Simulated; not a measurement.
LaScO3/KTaO3 cubic perovskite (001) superlattice K4La4Sc5Ta3O24 on LaScO3, with like interfaces (LaScO3 held in this type, which need not be the stable form; untilted and non-polar, as the cell's symmetry holds it, where a distortion can lie lower)

A (001) superlattice of 4 unit cells of LaScO3 and 4 of KTaO3 (both in the cubic perovskite type), in-plane lattice that of LaScO3; the last plane of KTaO3 is replaced by that of LaScO3, so both interfaces are alike; the cell holds La4O24Sc5K4Ta3 (LaScO3 held in this type, which need not be the stable form; untilted and non-polar, as the cell's symmetry holds it, where a distortion can lie lower).

Computed with PBE (plane waves to 420 eV, PAW). No spin–orbit coupling; the runs are not spin-polarised. Its k-point mesh 9×9×1, Fermi–Dirac width 0.05 eV.

The period is 33.11 Å and the in-plane lattice vector is 4.071 Å. The strain of bulk KTaO3 held on this lattice, in plane and along the normal comes out as +1.15 %, then -0.41 %, the PBE gap of the superlattice by band count is none or nearly none, so that it is metallic at this level (by its composition: with ScO2 next to KO at both interfaces, the cell is two electrons short of filling its oxygen bands, and the holes sit mainly in LaScO3), and the band offsets is not given, since the middle of a layer isn't like its bulk (the averaged potential bends, or planes rumple or pair).

```xyz
40
Lattice="4.0707 0.0000 0.0000 0.0000 4.0707 0.0000 0.0000 0.0000 33.1096" Properties=species:S:1:pos:R:3 pbc="T T T"
La     0.0000     0.0000     1.6823
O      2.0354     2.0354     2.1544
Sc     2.0354     2.0354     4.1687
O      2.0354     0.0000     4.5229
O      0.0000     2.0354     4.5229
La     0.0000     0.0000     6.0945
O      2.0354     2.0354     6.3182
Sc     2.0354     2.0354     8.3535
O      2.0354     0.0000     8.3535
O      0.0000     2.0354     8.3535
La     0.0000     0.0000    10.6126
O      2.0354     2.0354    10.3888
Sc     2.0354     2.0354    12.5384
O      2.0354     0.0000    12.1842
O      0.0000     2.0354    12.1842
La     0.0000     0.0000    15.0247
O      2.0354     2.0354    14.5527
Sc     2.0354     2.0354    16.8313
O      2.0354     0.0000    16.4450
O      0.0000     2.0354    16.4450
K      0.0000     0.0000    18.8814
O      2.0354     2.0354    18.9177
Ta     2.0354     2.0354    20.8580
O      2.0354     0.0000    20.9030
O      0.0000     2.0354    20.9030
K      0.0000     0.0000    22.8963
O      2.0354     2.0354    22.9160
Ta     2.0354     2.0354    24.9083
O      2.0354     0.0000    24.9083
O      0.0000     2.0354    24.9083
K      0.0000     0.0000    26.9204
O      2.0354     2.0354    26.9007
Ta     2.0354     2.0354    28.9586
O      2.0354     0.0000    28.9137
O      0.0000     2.0354    28.9137
K      0.0000     0.0000    30.9353
O      2.0354     2.0354    30.8990
Sc     2.0354     2.0354    -0.1242
O      2.0354     0.0000     0.2621
O      0.0000     2.0354     0.2621
```
